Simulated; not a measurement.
**Thickness series in W**

Take W in the fcc (Cu type) structure (space group Fm-3m, No. 225; a = 3.998 Å) as the base. Axes: x, y, z lie along the cube axes.

Free-standing slabs (1 atom(s) a layer) normal to [111] with 15 Å of vacuum; in-plane cell held at bulk.

All numbers come from PBEsol (PAW, spin-orbit coupling left out).

Notes on the quantities. excess energy per area of both faces: slab less bulk energy over the cell's area: twice a surface energy; uncertain by up to 0.2 J/m²; layer's space group: with vacuum.

```csv
variant,excess energy per area of both faces,layer's space group,thickness between the outermost nuclei,shortest interatomic distance
base,–,–,–,282.7 pm
1 layer,–,P6/mmm (No. 191),–,282.7 pm
2 layers,…,P-3m1 (No. 164),2.30 Å,…
3 layers,5.9 J/m²,P-3m1 (No. 164),4.65 Å,282.7 pm
4 layers,5.9 J/m²,P-3m1 (No. 164),6.98 Å,282.7 pm
5 layers,5.8 J/m²,P-3m1 (No. 164),9.30 Å,282.7 pm
6 layers,5.9 J/m²,P-3m1 (No. 164),11.63 Å,281.2 pm
7 layers,5.9 J/m²,P-3m1 (No. 164),13.87 Å,281.3 pm
```

**Question.** Fill in the withheld entries from the trend.

**Answer.** 
- 2 layers, excess energy per area of both faces: 5.96 J/m²
- 2 layers, shortest interatomic distance: 282.3 pm

The excess energy carries the mismatch between the slab's and the bulk's meshes. No phonon test of stability was made. All final runs are without spin polarisation. This is not the structure that W has at room temperature and ambient pressure.
